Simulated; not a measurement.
Start from Au in the fcc (Cu type) structure (space group Fm-3m, No. 225; a = 4.1241 Å).

The other end (x = 1) is Cu in the fcc (Cu type) structure (space group Fm-3m, No. 225): 11.44 Å³/atom, gap zero.

The values are results of an electronic-structure code, r2SCAN, PAW, cutoff 500 eV, spin-orbit coupling left out, not measurements.

Cu replaces a fraction x of Au; each row is one arrangement (x, atoms in the cell, starting space group or random), fully relaxed.

One change was made to it. Results:

The deviation of the volume from the linear (Vegard-type) interpolation is +1.3 %; the shortest interatomic distance decreases by 0.378 Å to 2.538 Å.

Problem. Name the change that was made.
A) x(Cu) = 0.75, 4 atoms, C2/m
B) x(Cu) = 0.667, 3 atoms, I4/mmm
C) x(Cu) = 0.333, 3 atoms, I4/mmm
D) x(Cu) = 0.333, 3 atoms, P-3m1

Solution. A, x(Cu) = 0.75, 4 atoms, C2/m. For comparison, the deviation of the volume from the linear in the other runs: x(Cu) = 0.667, 3 atoms, I4/mmm gives +0.4 %; x(Cu) = 0.333, 3 atoms, I4/mmm gives +0.4 %; x(Cu) = 0.333, 3 atoms, P-3m1 gives +1.8 %.

Each cell is one ordered arrangement of few atoms, which overstates ordering effects compared with a random alloy. Whether these cells are dynamically stable was not tested. All final runs are without spin polarisation. Under x(Cu) = 0.667, 3 atoms, I4/mmm the cell changed shape so far that it is another structure.
